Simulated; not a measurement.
**How far PBE and PBEsol part for PbS, pressure 3 GPa**

Start from PbS in the rock salt structure (space group Fm-3m, No. 225; a = 6.009 Å).

(Cell as relaxed with PBE.)

Levels (PAW): PBE (420 eV, without spin-orbit coupling); PBEsol (420 eV, no SOC).

Each level relaxes its own structure.

```json
[
 {"base": "volume per atom", "PBE": "27.12 Å³", "PBEsol": "25.71 Å³"},
 {"base": "lattice parameter a", "PBE": "6.009 Å", "PBEsol": "5.903 Å"},
 {"base": "band gap", "PBE": "0.49 eV", "PBEsol": "0.19 eV"}
]
```

It is then changed as follows: cell and atoms relaxed at a pressure of 3 GPa.

```tsv
quantity	PBE	PBEsol
band gap	0.31 eV	(withheld)
shortest interatomic distance	2.954 Å	(withheld)
```

What does PBEsol give?


- band gap, PBEsol: zero or nearly so (a gap below the 0.05 eV smearing is not told from a closed one)
- shortest interatomic distance, PBEsol: 2.907 Å

They disagree on the band gap; PBE's shortest interatomic distance lies 0.047 Å above PBEsol's (1.6 %). Neither level is exact; PBEsol is the comparison here, not a measurement.

Spin-orbit coupling, missing from the scalar runs, can matter with Pb. Load acts through the strain it causes; cell and atoms are relaxed under it. Both levels keep the rock salt structure at 3 GPa, though real PbS turns orthorhombic at about such pressures; stability against distortions and other phases was not tested. The base started in Pnma and relaxed to Fm-3m at this level. The final runs are not spin-polarised. A zero or small gap of PbS can be the functional's error rather than a property of the material.
